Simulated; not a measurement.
# Response to strain in RbBr

Base system: RbBr in the rock salt structure (space group Fm-3m, No. 225; a = 7.018 Å).

Strains are applied to the cell and any free atomic positions relax.

All numbers come from plane-wave PAW DFT at the PBE level (unnamed code 420 eV), no spin-orbit coupling.

```csv
isotropic strain (%),pressure (GPa)
-2.5,1.1
-2,0.8
-1.5,?
-1,0.4
-0.5,0.2
0,0.0
0.5,-0.2
1.5,-0.5
2,-0.6
```

**Question.** Fit P = P₀ − Bδ + Cδ² with δ = (1 + ε)³ − 1 to the rows shown and predict the withheld row.

**Answer.** Least squares on the printed values gives P₀ = 0.0 GPa, B = 12.2 GPa, C = 37.2 GPa (largest residual 0.0 GPa); this predicts 0.6 GPa, and the run gives 0.6 GPa, in agreement.

No phonon test of stability was made.
